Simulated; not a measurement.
Input for (Li,Na)NbO3 alloy cell LiNa3Nb4O12 (LiNbO3 type, continued from the geometry that earlier relaxation steps had reached):

Input:
```yaml
crystal:
  lattice:
    - [2.731492021, -4.742770721, 0.026524569]
    - [2.739445933, 1.559325926, 4.637088326]
    - [-5.514051727, -3.217535976, 4.691031104]
  atoms:
    - { symbol: Na, position: [-0.001385347, 0.478975778, 0.740244663] }
    - { symbol: Na, position: [0.500236343, 0.980577752, 0.236120747] }
    - { symbol: Na, position: [0.002224603, 0.482582882, 0.236103926] }
    - { symbol: Li, position: [0.472906066, 0.924971846, 0.698406042] }
    - { symbol: Nb, position: [0.005820549, 0.003800044, -0.00621773] }
    - { symbol: Nb, position: [0.496526375, 0.492472592, 0.499934357] }
    - { symbol: Nb, position: [-0.005816237, -0.001403563, 0.499651666] }
    - { symbol: Nb, position: [0.500405777, 0.505404882, -0.003024457] }
    - { symbol: O, position: [0.703200145, 0.230794239, 0.563621558] }
    - { symbol: O, position: [0.226771163, 0.75399034, 0.058584741] }
    - { symbol: O, position: [0.201857225, 0.322780925, 0.484850608] }
    - { symbol: O, position: [0.722349393, 0.817138254, 0.981380389] }
    - { symbol: O, position: [0.094059405, 0.027356886, 0.764717024] }
    - { symbol: O, position: [0.572215322, 0.524701537, 0.26922352] }
    - { symbol: O, position: [0.781402654, 0.741943643, 0.553951029] }
    - { symbol: O, position: [0.2815739, 0.256048211, 0.051468327] }
    - { symbol: O, position: [0.291899324, 0.81983726, 0.485715645] }
    - { symbol: O, position: [0.790272848, 0.317488818, 0.982510272] }
    - { symbol: O, position: [0.932834332, 0.032228263, 0.268786665] }
    - { symbol: O, position: [0.430646193, 0.551509391, 0.765571042] }
basis:
  ecutwfc: 420
  ecutrho_ratio: 4
  xc_grid: 2
kpoints:
  mp_grid: { grid: [4, 4, 3] }
  band_path: { path: [VBM, CBM], npoints: 4 }
hamiltonian:
  xc: pbe
  dispersion: none
  pseudopotentials: { kind: paw }
scf:
  n_extra_bands: 14
  occupations: { method: fermi_dirac, width: 0.01 }
output:
  forces: true
  stress: true
  eigenstates:
    kpoints:
      - [0.0, 0.0, 0.0]
      - [0.0, -0.5, -0.5]
      - [-0.5, 0.0, -0.5]
      - [-0.5, -0.5, 0.0]
    e_range: [-4.0, 6.0]
    localisation: true
relax:
  f_tol: 0.03
  max_steps: 90
  cell: { stress_tol: 0.15 }
```

Calculation: PBE (plane waves to 420 eV, PAW). Scalar-relativistic, without spin–orbit coupling; the runs are not spin-polarised. Its k-point mesh 4×4×3, Fermi–Dirac width 0.01 eV.

### Question
What does the end of the output print (band table and long remarks left out, numbers rounded to eight decimals)?

### Answer
```
SCF converged after 5 iterations
Free energy (F): -29702.931418 eV
Harris-Foulkes:  -29702.931418 eV  (|F-HF|=5.93e-10)
Internal energy: -29702.931418 eV  (E = F + TS)
E sigma→0 (E₀):  -29702.931418 eV
Fermi energy:    8.316519 eV
--- Per-component energies (eV) ---
  E_band       = -1426.129498
  E_kinetic    = 4061.648503
  E_local      = -11821.868415  (includes V_loc(G=0)·N_el)
  E_nonlocal   = 1344.897787
  E_hartree    = 4059.968815
  E_xc         = -1718.904286
  E_vxc        = -2149.638538  (∫ρ·V_xc dr)
  E_paw        = -14993.154896  (= ΣΔE_a)
  E_vpaw       = -981.134984  (= ΣTr[D̂ρ^β])
  E_aug_tail   = 0.029336  (compensation charges beyond the density's cutoff)
  E_ewald      = -10635.548262
  E_smearing   = 0.000000  (= −TS)
  E_closure    = 0.000000  (closes the sum)
  Σ components = -29702.931418   (vs F -29702.931418, Δ=0.00e0)
--- Forces (eV/Å), atoms counted from 1 ---
  atom   1  Na     0.00154862    -0.00115883    -0.00299884
  atom   2  Na     0.00189739     0.00028178    -0.00273740
  atom   3  Na    -0.00091864     0.00543135    -0.00595225
  atom   4  Li     0.01405627    -0.01028033    -0.00112049
  atom   5  Nb     0.00314277     0.00476750     0.00682111
  atom   6  Nb     0.00419075     0.01710175    -0.01282485
  atom   7  Nb    -0.00138469    -0.01345440    -0.00635770
  atom   8  Nb     0.00405538     0.01499689    -0.00263755
  atom   9  O     -0.01116537     0.00013755     0.00170428
  atom  10  O     -0.00141465    -0.00674204     0.00056842
  atom  11  O      0.00147665    -0.00472332     0.00980151
  atom  12  O     -0.00373060    -0.00542204    -0.00172576
  atom  13  O     -0.00765240     0.00952132     0.00173305
  atom  14  O     -0.01423909    -0.00816047     0.00611430
  atom  15  O      0.00734856    -0.00720334     0.00153168
  atom  16  O      0.00857842    -0.00202616     0.00428395
  atom  17  O      0.00189030     0.01072994    -0.00078227
  atom  18  O     -0.00007326    -0.00186148    -0.00339762
  atom  19  O      0.00301077     0.00526782    -0.00026437
  atom  20  O     -0.01059874    -0.00723910     0.00824828
  max |Σ_I F_I| component: 3.56e-5 eV/Å
--- Stress (GPa, compression-positive) ---
       -0.004663       0.005829      -0.011673
        0.005829      -0.002151      -0.016148
       -0.011673      -0.016148       0.013167
  P = ⅓ Tr σ = 0.0021 GPa (0.021 kbar)
--- Relaxed structure (1 steps of the walk, 1 accepted, 1 SCFs on fresh bases) ---
  F+E_penalty+E_count = -29702.93141764 eV   max|allowed force component| = 1.710e-2 eV/Å   (the final SCF, on the basis selected at the relaxed cell)
  cell:  # Å, volume = 242.9457 Å³
    - [2.73149202, -4.74277072, 0.02652457]
    - [2.73944593, 1.55932593, 4.63708833]
    - [-5.51405173, -3.21753598, 4.69103110]
  atoms:
    - { symbol: Na, position: [-0.00138535, 0.47897578, 0.74024466] }
    - { symbol: Na, position: [0.50023634, 0.98057775, 0.23612075] }
    - { symbol: Na, position: [0.00222460, 0.48258288, 0.23610393] }
    - { symbol: Li, position: [0.47290607, 0.92497185, 0.69840604] }
    - { symbol: Nb, position: [0.00582055, 0.00380004, -0.00621773] }
    - { symbol: Nb, position: [0.49652638, 0.49247259, 0.49993436] }
    - { symbol: Nb, position: [-0.00581624, -0.00140356, 0.49965167] }
    - { symbol: Nb, position: [0.50040578, 0.50540488, -0.00302446] }
    - { symbol: O, position: [0.70320014, 0.23079424, 0.56362156] }
    - { symbol: O, position: [0.22677116, 0.75399034, 0.05858474] }
    - { symbol: O, position: [0.20185722, 0.32278092, 0.48485061] }
    - { symbol: O, position: [0.72234939, 0.81713825, 0.98138039] }
    - { symbol: O, position: [0.09405941, 0.02735689, 0.76471702] }
    - { symbol: O, position: [0.57221532, 0.52470154, 0.26922352] }
    - { symbol: O, position: [0.78140265, 0.74194364, 0.55395103] }
    - { symbol: O, position: [0.28157390, 0.25604821, 0.05146833] }
    - { symbol: O, position: [0.29189932, 0.81983726, 0.48571564] }
    - { symbol: O, position: [0.79027285, 0.31748882, 0.98251027] }
    - { symbol: O, position: [0.93283433, 0.03222826, 0.26878666] }
    - { symbol: O, position: [0.43064619, 0.55150939, 0.76557104] }
```

Cost: about 11 core-minutes (a rough figure).
